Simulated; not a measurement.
# Effect of biaxial strain +1.50 %, plane normal [001], relaxed out of plane on CdS

Consider CdS in the zinc blende structure (space group F-43m, No. 216; a = 5.824 Å). Axes: x, y, z lie along the cube axes.

Modification: tensile biaxial strain of 1.50 % in the plane normal to [001], as in epitaxy on a mismatched substrate; the out-of-plane cell vector and the atoms relax.

Computed with PBEsol/PAW, spin-orbit coupling left out. Settings: 10×10×10 k-points, 0.05 eV Fermi–Dirac smearing.

| quantity | base | changed | shift |
|---|---|---|---|
| shortest interatomic distance | 2.522 Å | 2.529 Å | +0.007 Å |
| energy relative to the base (free energy F) | 0 meV/atom | +1.6 meV/atom | +1.6 meV/atom |
| band gap | 1.01 eV | 0.93 eV | -0.087 eV |
| gap character | direct at Γ | direct at Γ | – |
| electron mass | 0.11 mₑ (at Γ) | 0.11 mₑ out of plane, 0.11 mₑ in plane (at Γ) | – |
| hole mass | – | 0.11 mₑ out of plane, 0.74 mₑ in plane (at Γ) | – |
| valence-band top at Γ (three highest levels, from the VBM) | 0.00, 0.00, 0.00 eV | 0.00, -0.11, -0.11 eV | – |
| out-of-plane strain | – | -2.26 % | – |
| ratio −ε⊥/ε∥ | – | 1.51 | – |
| mean in-plane stress (compression positive) | – | -0.7 GPa | – |

Final structure (turned so that z lies along the plane normal):

```
CELL_PARAMETERS angstrom
      4.18014     0.00000     0.00000
      0.00000     4.18014     0.00000
      2.09007    -2.09007     2.84637
ATOMIC_POSITIONS crystal
  Cd 0.00000 0.00000 0.00000
  S  0.75000 0.75000 0.50000
```

Cost of the whole job for the changed cell (relaxation, final SCF and bands): roughly 30 core-seconds.

Effective masses come from finite differences of ±0.01 Å⁻¹. No phonon test of stability was made. k-point labels follow each cell's own Brillouin zone.
